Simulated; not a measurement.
## VPbO₃ in the cubic perovskite structure (space group Pm-3m, No. 221; a cell from a computed database, its experimental status unchecked)

```xyz
5
Lattice="3.8448 0.0000 0.0000 0.0000 3.8448 0.0000 0.0000 0.0000 3.8448" Properties=species:S:1:pos:R:3 pbc="T T T"
V      1.9224     1.9224     1.9224
Pb     0.0000     0.0000     0.0000
O      0.0000     1.9224     1.9224
O      1.9224     0.0000     1.9224
O      1.9224     1.9224     0.0000
```

Level of theory: PBEsol, PAW, 420 eV (no spin-orbit coupling). Γ-centred 12×12×12 mesh, Fermi–Dirac width 0.05 eV.

```json
{
 "volume_per_atom": "11.37 Å³",
 "density": "8.94 g/cm³",
 "band_gap": "zero",
 "total_energy": "-3264.968 eV/atom (σ→0; compares only within this code and set-up)"
}
```

Stability against distortions was not tested. Seeded moments were not kept for the base. No Hubbard U is applied, and correlation can decide whether such a compound is a metal. All final runs are without spin polarisation. An odd electron count without spin: VPbO3. Many cubic perovskites are stable only at high temperature; tilts and polar distortions were not tested.
